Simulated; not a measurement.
The reference is TiAl (space group P4/mmm, No. 123; a = 2.824 Å, c = 4.075 Å; relaxed with 0.1 eV smearing). Axes: x, y, z lie along a, b, c of the conventional cell.

Now apply this change: the cell is compressed by 3.71 % along x with no lateral relaxation, atoms relaxed at fixed cell.

Levels (PAW, earlier PAW set): PBE (420 eV, no spin-orbit coupling); r2SCAN (500 eV, no spin-orbit coupling).

The geometry is relaxed with PBE.

```
Item            Value
------------  -------
PBE pressure  4.7 GPa
```

Q: Predict the pressure from r2SCAN.

A: The pressure shrinks by 1.2 GPa to 3.5 GPa.

Single points use the geometry relaxed with PBE. Their cutoffs differ, which shifts pressures a little. The cells carry an imposed strain or load. Stability against distortions was not tested. The final runs are not spin-polarised.
